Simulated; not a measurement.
For ZrSiS (P4/nmm, No. 129, 6 atoms in the cell; start mp-3938), LDA (plane waves, PAW) gives:

* **lattice parameter a**: 3.498 Å
* **lattice parameter c**: 7.972 Å
* **cohesive energy**: 6.90 eV/atom

Question: What does PBE (PAW) give for the same quantities?

Answer: 
- lattice constant a: 3.554 Å (grows by 1.6 %)
- lattice parameter c: 8.139 Å (rises by 2.1 %)
- cohesive energy: 5.84 eV/atom (drops by 1.06 eV/atom)

Changes are worked out from the printed values.

Unless a cell is named, each level is at its own relaxed cell (LDA 16.26, PBE 17.13 Å³/atom).

Caveats: the relaxation could not lower the start's symmetry, so the cell can be a saddle point above a distorted one (LDA, PBE). The program's density-functional and Hartree–Fock values are scalar-relativistic unless marked +SOC, with PAW data made under PBE.

A start named mp-… is a Materials Project structure, which need not be a measured phase.
